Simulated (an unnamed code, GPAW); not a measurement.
An unnamed-code input for a self-consistent single point of BeO (P6_3mc, 4 atoms in the cell) (DFT, LDA (PW92), plane waves, PAW files made with PBE):

Unnamed-code input:
```yaml
# BeO
crystal:
  lattice:
    - [2.71718100, 0.00000000, 0.00000000]
    - [-1.35859100, 2.35314800, 0.00000000]
    - [0.00000000, 0.00000000, 4.41321600]
  atoms:
    - { symbol: Be, position_ang: [-0.00000169, 1.56876612, 0.00070611] }
    - { symbol: Be, position_ang: [1.35859169, 0.78438188, 2.20731411] }
    - { symbol: O, position_ang: [-0.00000169, 1.56876612, 1.66528293] }
    - { symbol: O, position_ang: [1.35859169, 0.78438188, 3.87189093] }
kpoints:
  mp_grid: { grid: [9, 9, 5] }
hamiltonian:
  xc: lda
  pseudopotentials: { paw: { folder: ./paw }, kind: paw }
scf:
  occupations: { method: fixed }
output:
  forces: true
  eigenvalues: true
  stress: true
```

### Question
Give the GPAW input for the same structure, mesh, smearing and functional.

### Answer
This is the input that was run; spellings and numerical settings could be chosen otherwise.

```python
from ase import Atoms
from ase.units import GPa
from gpaw import GPAW, PW

atoms = Atoms(['Be', 'Be', 'O', 'O'],
              cell=[[2.717181, 0.000000, 0.000000],
                    [-1.358591, 2.353148, 0.000000],
                    [0.000000, 0.000000, 4.413216]],
              positions=[[-0.000002, 1.568766, 0.000706],
                         [1.358592, 0.784382, 2.207314],
                         [-0.000002, 1.568766, 1.665283],
                         [1.358592, 0.784382, 3.871891]],
              pbc=True)

calc = GPAW(mode=PW(950),
            xc='LDA',
            kpts=(9, 9, 5),
            occupations={'name': 'fixed-uniform'},
            nbands=-6,
            convergence={'forces': 0.001, 'bands': -4},
            symmetry={'symmorphic': False, 'tolerance': 0.0005},
            maxiter=120,
            txt='-')

atoms.calc = calc

energy = atoms.get_potential_energy()
print('Energy (eV):', round(energy, 6))
forces = atoms.get_forces()
print('Forces (eV/Ang):')
print(forces.round(5))
stress = atoms.get_stress()
print('Stress (GPa, Voigt):', (stress / GPa).round(4))
```

Basis, cutoffs, solver keys and any potentials are the target program's own. This input uses DFT LDA (Perdew-Wang 92), plane waves, GPAW PAW datasets LDA (gpaw-data 1.0.1). LDA parametrisations can differ slightly between programs.

The starting cell comes from a database of computed structures (which also holds hypothetical and non-ambient phases and stackings), without a prior relaxation at this level. Its lattice was rescaled by a random factor within 2.5 % of one.
